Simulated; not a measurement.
# Variants of one calculation on a (110) slab of ZnF2 (cut from a parent of space group no. 136; 12 atoms in the cell)

```
ZnF2
1.0
    3.13289     0.00000     0.00000
    0.00000     6.65096     0.00000
    0.00000     0.00000    15.94410
Zn F
4 8
Cartesian
  1.56645   2.85041   6.30930
  0.00000   6.17589   6.30930
  1.56645   6.17589   9.63480
  0.00000   2.85041   9.63480
  0.00000   2.85041   5.00001
  0.00000   2.85041   7.61870
  1.56645   4.86658   6.30930
  1.56645   0.83424   6.30930
  0.00000   6.17589   8.32550
  0.00000   6.17589  10.94409
  1.56645   1.54110   9.63480
  1.56645   4.15972   9.63480
```

Base run A: PBEsol, PAW files made with PBE, self-consistent single point.

Its settings: basis.ecutwfc = 30.9 Ry; kpoints.mp_grid.grid = 9 4 1; hamiltonian.xc = pbesol; hamiltonian.pseudopotentials = {kind: paw} (the program's default PAW files); scf.occupations.method = fermi_dirac; scf.occupations.width = 0.0073 Ry.

The starting cell comes from a database of computed structures (which also holds hypothetical and non-ambient phases and stackings), without a prior relaxation at this level. The slab is cut from that crystal, and its faces are unrelaxed. Spin polarisation is off, though cut faces can carry moments; a gap of a slab can lie between surface states. In the base run, forces exceed 1 eV/Å.

ΔF is the free energy per atom less that of run A. A dash stands where there is no value to compare (another energy zero or no entropy term, no result, no spin, no clean gap, or a mesh too coarse for one). Absolute energies have different zeros for different potentials, functionals, Hubbard and dispersion terms and are not compared across them.

| run | change | ΔF (meV/atom) | largest force (eV/Å) | gap on the mesh (eV) | k-points | valence electrons |
|---|---|---|---|---|---|---|
| A | base | 0.00 | 1.488 | 2.599 | 15 | 104 |
| B | 2 x 1 x 1 supercell, mesh divided and rounded up; kpoints.mp_grid.grid: 9 4 1 → 5 4 1 | -0.03 | 1.488 | 2.599 | 9 | 208 |
| C | hamiltonian.dispersion: default → d4 [PBEsol-D4] | – | 1.464 | 2.599 | 15 | 104 |
| D | kpoints.mp_grid.grid: 9 4 1 → 5 3 1 | 0.01 | 1.488 | 2.599 | 6 | 104 |
| E | crystal.symmetry.detect: default → false | 0.00 | 1.488 | 2.599 | 19 | 104 |
| F | scf.mixing.preconditioner: default (the program chose Resta) → kerker; scf.mixing.q_tf: default → 1.5 | 0.00 | 1.487 | 2.599 | 15 | 104 |
| G | scf.mixing.algorithm: default (the program chose MSR1) → anderson; scf.mixing.ndim: default → 4 | 0.00 | 1.488 | 2.599 | 15 | 104 |
| H | scf.mixing.algorithm: default (the program chose MSR1) → anderson; scf.mixing.beta: default → 0.7 | 0.00 | 1.488 | 2.599 | 15 | 104 |

Run C against A: The largest force goes from 1.488 to 1.464 eV/Å and the gap on the mesh stays at 2.599 eV.

Run D against A: The free energy is nearly the same (within 1 meV/atom), the largest force stays at 1.488 eV/Å and the gap on the mesh stays at 2.599 eV.

Keys are those of the program.
